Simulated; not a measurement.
Fe3PtN: response to strain

The reference is Fe3PtN in the anti-perovskite structure (space group Pm-3m, No. 221; a = 3.796 Å; ferromagnetic; a cell from a computed database, its experimental status unchecked). Axes: x, y, z lie along the cube axes.

Strains are applied to the cell and any free atomic positions relax; under stress the whole cell relaxes.

The values are results of Kohn–Sham DFT with the PBEsol functional, run with PAW and 420 eV plane waves, without spin-orbit coupling, not measurements.

Candidates:
(a) uniaxial strain ε_zz = +2.75 %
(b) uniaxial stress, 2 GPa tension along z
(c) strain tensor (xx, yy, zz, yz, xz, xy) = (−0.99, +0.21, +0.08, +0.35, +0.78, +0.54) %
(d) isotropic strain −1.01 %

Notes on the quantities. energy relative to the base: free energy F.

Problem. Order them by energy relative to the base, highest first.

Solution. (a) uniaxial strain ε_zz = +2.75 % (+9.8 meV/atom), (d) isotropic strain −1.01 % (+7.6 meV/atom), (c) strain tensor (xx, yy, zz, yz, xz, xy) = (−0.99, +0.21, +0.08, +0.35, +0.78, +0.54) % (+2.7 meV/atom), (b) uniaxial stress, 2 GPa tension along z (+0.4 meV/atom)

Other magnetic orders, which the real material may have, were not ruled out. Without a gap, meshes like the base's 12×12×12 leave anisotropic stresses uncertain by several tenths of a GPa, and small strain energies with them. Stability under load was not tested beyond the relaxation.
